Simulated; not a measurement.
Slab thickness and the (111) surface of silicon: the same face, mesh and vacuum, all atoms relaxed within an unreconstructed 1×1 cell, with no magnetic moments set. The real surface reconstructs (2×1 on cleaving, 7×7 after annealing), which these cells can't show.

These are PBE (plane waves to 420 eV, PAW) values and carry that method's errors.

```tsv
atoms	thickness (Å)	γ (J/m²)	ionisation potential, top face (eV)	rough cost
4	3.9	___	–	around 11 core-seconds (rough)
6	7.0	___	___	very roughly 14 core-seconds
8	10.0	1.56	4.88	roughly 19 core-seconds
10	13.1	1.57	4.84	roughly 40 core-seconds
12	16.3	1.56	4.85	about 40 core-seconds (a rough figure)
14	19.4	1.55	4.85	around 50 core-seconds (rough)
18	25.7	1.55	4.88	roughly 70 core-seconds
```

**Question.** Some entries are withheld; supply them.

**Answer.** 
- 4, γ (J/m²): 1.26
- 6, γ (J/m²): 1.47
- 6, ionisation potential, top face (eV): 4.80

**Question.** From which thickness on does the surface energy stay within 0.03 J/m² of the thickest slab's?

**Answer.** from 8 atoms on.
